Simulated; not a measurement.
A structure of Cu-slab on TaS2-1T (a run towards one local minimum of the spacing) (layers strained to one cell) off equilibrium:

```xyz
40
Lattice="6.6907 0.0000 0.0000 -3.3453 5.7943 0.0000 0.0000 0.0000 29.9010" Properties=species:S:1:pos:R:3 pbc="T T T"
S      1.6727     0.9657     9.0000
S      0.0000     3.8629     9.0000
S      5.0180     0.9657     9.0000
S      3.3453     3.8629     9.0000
Ta     0.0000     0.0000    10.4086
Ta    -1.6727     2.8971    10.4086
Ta     3.3453     0.0000    10.4086
Ta     1.6727     2.8971    10.4086
S      0.0000     1.9314    11.8172
S     -1.6727     4.8286    11.8172
S      3.3453     1.9314    11.8172
S      1.6727     4.8286    11.8172
Cu     0.4779     1.3796    14.7172
Cu     0.0000     3.8629    14.7172
Cu     2.8674     0.5518    14.7172
Cu     2.3895     3.0351    14.7172
Cu     1.9116     5.5184    14.7172
Cu     4.7790     2.2073    14.7172
Cu    -2.3895     4.6906    14.7172
Cu     0.9558     2.7592    16.7783
Cu     0.4779     5.2424    16.7783
Cu     3.3453     1.9314    16.7783
Cu     2.8674     4.4147    16.7783
Cu     5.7348     1.1037    16.7783
Cu    -1.4337     3.5869    16.7783
Cu     1.4337     0.2759    16.7783
Cu     1.9116     1.6555    18.8395
Cu     1.4337     4.1388    18.8395
Cu     4.3011     0.8278    18.8395
Cu     3.8232     3.3110    18.8395
Cu     6.6907     0.0000    18.8395
Cu    -0.4779     2.4833    18.8395
Cu    -0.9558     4.9665    18.8395
Cu     0.4779     1.3796    20.9006
Cu     0.0000     3.8629    20.9006
Cu     2.8674     0.5518    20.9006
Cu     2.3895     3.0351    20.9006
Cu     1.9116     5.5184    20.9006
Cu     4.7790     2.2073    20.9006
Cu    -2.3895     4.6906    20.9006
```

Calculation: PBE+D3(BJ) (plane waves to 420 eV, PAW). Spin–orbit coupling is left out; the runs are not spin-polarised. Its k-point mesh 6×6×1, Fermi–Dirac width 0.05 eV. A dipole correction is on.

Task: What forces act on the atoms (eV/Å, in the order given)?

Result: 
| atom | Fx | Fy | Fz |
|---|---|---|---|
| S1 | -0.003 | 0.004 | -2.315 |
| S2 | 0.000 | 0.000 | -2.312 |
| S3 | -0.002 | -0.005 | -2.315 |
| S4 | 0.005 | 0.001 | -2.315 |
| Ta5 | 0.000 | 0.000 | 0.078 |
| Ta6 | -0.022 | -0.005 | 0.099 |
| Ta7 | 0.007 | 0.022 | 0.099 |
| Ta8 | 0.015 | -0.017 | 0.099 |
| S9 | 0.059 | -0.052 | 2.676 |
| S10 | -0.075 | -0.025 | 2.676 |
| S11 | 0.000 | 0.000 | 2.631 |
| S12 | 0.016 | 0.077 | 2.676 |
| Cu13 | -0.069 | 0.090 | -0.307 |
| Cu14 | 0.000 | 0.000 | -0.033 |
| Cu15 | -0.005 | 0.053 | -0.117 |
| Cu16 | 0.049 | -0.022 | -0.117 |
| Cu17 | -0.044 | -0.105 | -0.307 |
| Cu18 | -0.043 | -0.031 | -0.117 |
| Cu19 | 0.113 | 0.015 | -0.307 |
| Cu20 | 0.014 | 0.006 | -0.005 |
| Cu21 | -0.013 | 0.009 | -0.005 |
| Cu22 | 0.000 | 0.000 | 0.011 |
| Cu23 | 0.018 | 0.002 | -0.023 |
| Cu24 | -0.007 | -0.016 | -0.023 |
| Cu25 | -0.001 | -0.015 | -0.005 |
| Cu26 | -0.010 | 0.015 | -0.023 |
| Cu27 | 0.003 | -0.005 | -0.065 |
| Cu28 | 0.002 | 0.013 | -0.071 |
| Cu29 | 0.002 | 0.005 | -0.065 |
| Cu30 | -0.006 | -0.001 | -0.065 |
| Cu31 | 0.000 | 0.000 | -0.062 |
| Cu32 | 0.010 | -0.009 | -0.071 |
| Cu33 | -0.013 | -0.005 | -0.071 |
| Cu34 | 0.002 | -0.001 | 0.010 |
| Cu35 | 0.000 | 0.000 | 0.007 |
| Cu36 | 0.000 | -0.003 | 0.012 |
| Cu37 | -0.003 | 0.001 | 0.012 |
| Cu38 | 0.000 | 0.002 | 0.010 |
| Cu39 | 0.002 | 0.002 | 0.012 |
| Cu40 | -0.001 | -0.001 | 0.010 |
